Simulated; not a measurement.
**The (001) surface of TiAl3 in its 1x1 cell (cut with top plane Al + Ti, bottom plane 2 Al), outermost plane spacing 2.15 Å in the ideal cut**

Computed with PBE (plane waves to 420 eV, PAW).

Set-up: 12 atoms, Al9Ti3, 10.8 Å thick at the start; mesh 10x10x1; 0.1 eV smearing; dipole correction on; all atoms relaxed; held to the start's symmetry, so lower structures may exist; no spin, no spin-orbit, no U.

```yaml
surface energy (mean of two unlike faces): 1.79 J/m^2
surface energy before relaxation (mean of two unlike faces): 1.82 J/m²
work_function_of_the_top_face: 4.22 eV
energy_released_by_relaxation: 0.061 eV
cost: around 4 core-minutes (rough)
```
